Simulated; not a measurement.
## A computed series for ZnSnP2: pressure series

The reference is ZnSnP$_{2}$ in the chalcopyrite structure (space group I-42d, No. 122).

```
ZnSnP2
1.0
   -2.82516     2.82516     5.66269
    2.82516    -2.82516     5.66269
    2.82516     2.82516    -5.66269
Zn Sn P
2 2 4
Direct
  0.75000   0.25000   0.50000
  0.00000   0.00000   0.00000
  0.25000   0.75000   0.50000
  0.50000   0.50000   0.00000
  0.10325   0.12500   0.47825
  0.64675   0.62500   0.52175
  0.37500   0.89675   0.02175
  0.87500   0.35325   0.97825
```

Cell and atoms are relaxed at each pressure.

Calculations: r2SCAN, no SOC.

```json
[
 {"pressure (GPa)": "-2", "volume per atom (Å³/atom)": "23.266"},
 {"pressure (GPa)": "-1", "volume per atom (Å³/atom)": "22.920"},
 {"pressure (GPa)": "0", "volume per atom (Å³/atom)": "22.598"},
 {"pressure (GPa)": "1.8", "volume per atom (Å³/atom)": "22.083"},
 {"pressure (GPa)": "4.2", "volume per atom (Å³/atom)": "21.480"},
 {"pressure (GPa)": "9", "volume per atom (Å³/atom)": "20.490"},
 {"pressure (GPa)": "18", "volume per atom (Å³/atom)": "19.106"},
 {"pressure (GPa)": "45", "volume per atom (Å³/atom)": "?"},
 {"pressure (GPa)": "60", "volume per atom (Å³/atom)": "15.701"}
]
```

Question: Fit the third-order Birch–Murnaghan form P(V) = (3B₀/2)[(V₀/V)^(7/3) − (V₀/V)^(5/3)]·[1 + (3/4)(B₀′ − 4)((V₀/V)^(2/3) − 1)] (squares taken in P) to the rows shown and predict the withheld row.

Answer: Least squares on the printed values gives V₀ = 22.601 Å³/atom, B₀ = 74.3 GPa, B₀′ = 4.3; this predicts 16.597 Å³/atom, and the run gives 16.602 Å³/atom, 0.005 higher.

Load acts through the strain it causes; cell and atoms are relaxed under it. Stability against distortions was not tested. No other phases were tried under pressure.
